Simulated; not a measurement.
## InSe: In → As

Consider InSe in the beta-GaS type structure (space group P6_3/mmc, No. 194; a = 4.0166 Å, c = 16.9326 Å; layered, stacked along the Cartesian z axis).

Now apply this change: As takes the place of In on all its sites, then cell and atoms are relaxed.

Computed with r2SCAN+rVV10, no spin-orbit coupling. Settings: 15×15×3 k-points, 0.05 eV Fermi–Dirac smearing, for the changed cell.

The density decreases by 0.03 g/cm³ to 5.41 g/cm³ and the lattice parameter a decreases by 1.007 bohr (7.590 bohr → 6.583 bohr). The c/a ratio grows by 0.947 (4.216 → 5.163) and the shortest interatomic distance falls by 0.1335 bohr, from 4.995 bohr to 4.862 bohr. The band gap goes from 0.85 eV to zero.

Final structure:

```
CELL_PARAMETERS angstrom
      3.48375     0.00000     0.00000
     -1.74188     3.01702     0.00000
      0.00000     0.00000    17.98652
ATOMIC_POSITIONS crystal
  As 0.33333 0.66667 0.67125
  As 0.66667 0.33333 0.17125
  As 0.66667 0.33333 0.32875
  As 0.33333 0.66667 0.82875
  Se 0.33333 0.66667 0.08206
  Se 0.66667 0.33333 0.58206
  Se 0.66667 0.33333 0.91794
  Se 0.33333 0.66667 0.41794
```

Stability against distortions was not tested. As relaxed here, AsSe is a hypothetical phase, not in the database extracts checked. All final runs are without spin polarisation. The cell of AsSe changed shape markedly on relaxing, but it kept the parent's space group, and each As still has three Se neighbours and one As neighbour.
